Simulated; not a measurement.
GaP under load (space group F-43m), PBEsol with spin-orbit coupling, rigid bands run with an electronic-structure code. Condition of this run: hydrostatic pressure 2 GPa (the target of the relaxation). Band gap 1.38 eV, N_c = 4.05e19 cm⁻³ and N_v = 2.13e19 cm⁻³ at 300 K, conductivity masses of 0.345 mₑ (electrons) and 0.468 mₑ (holes). Take k_BT = 0.02585 eV.

Q: What built-in voltage has an abrupt junction with N_A = 1e17 and N_D = 1e17 cm⁻³, all dopants ionised?

A: V_bi = E_g/e − (k_BT/e) ln(N_c N_v/(N_A N_D)) = 1.38 − 0.02585 × 11.37 = 1.09 V, for the computed gap.

Q: What thermal injection velocity √(2k_BT/πm) limits a ballistic channel?

A: 9.16e6 cm/s for electrons and 7.86e6 cm/s for holes, a ratio of √(m_h/m_e) = 1.16, for dilute carriers.

Q: A film of it is 5 nm thick. Estimate the confinement energies in an infinite well.

A: ħ²π²/(2m t²) = 0.376 eV·nm²/(m/mₑ × t²) gives 43.6 meV for electrons and 32.1 meV for holes, so the gap would widen to about 1.46 eV. Finite barriers and nonparabolic bands lower this, and with several valleys or bands the heaviest mass along the normal sets the lowest level, not this average.

Rigid bands with the computed gap; masses take one relaxation time for all states.
